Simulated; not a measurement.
The starting structures come from a database of crystals and need not be the phases stable at ambient conditions.

 Where the default PAW files enter, the runs use the earlier of the program's two default sets.

By LDA and PBEsol, the system below comes out a metal.

Given:

```xyz
1
Lattice="3.1611 0.0000 0.0000 -1.5806 2.7376 0.0000 1.5806 0.9125 2.5811" Properties=species:S:1:pos:R:3 pbc="T T T"
Hf     0.0000     0.0000     0.0000
```

Space group of this cell: Fm-3m, fcc (Cu type). The cell is taken as given; by PBEsol its mean pressure is -3.6 GPa.

The current runs along the normal of the first two printed vectors, the (111) plane. All runs by the program, plane waves and PAW, without spin-orbit coupling; the base is PBEsol.

```csv
run,mean pressure (GPa),"G/A, both spins (10¹⁵ S/m²)"
base,-3.6,1.26
all lengths scaled by 0.98,2.9,1.34
all lengths scaled by 1.02,-8.7,1.16
lda in place of pbesol,-7.6,1.26
"lengths across the current scaled by 0.98, ions clamped",0.6,1.33
"lengths across the current scaled by 1.02, ions clamped",-7.1,1.16
"lengths along the current scaled by 0.97, ions clamped",-0.4,[?]
"lengths along the current scaled by 1.03, ions clamped",-6.2,[?]
```

Question: Some entries are withheld; supply them.

Answer: 
- lengths along the current scaled by 0.97, ions clamped, G/A, both spins (10¹⁵ S/m²): 1.25
- lengths along the current scaled by 1.03, ions clamped, G/A, both spins (10¹⁵ S/m²): 1.21
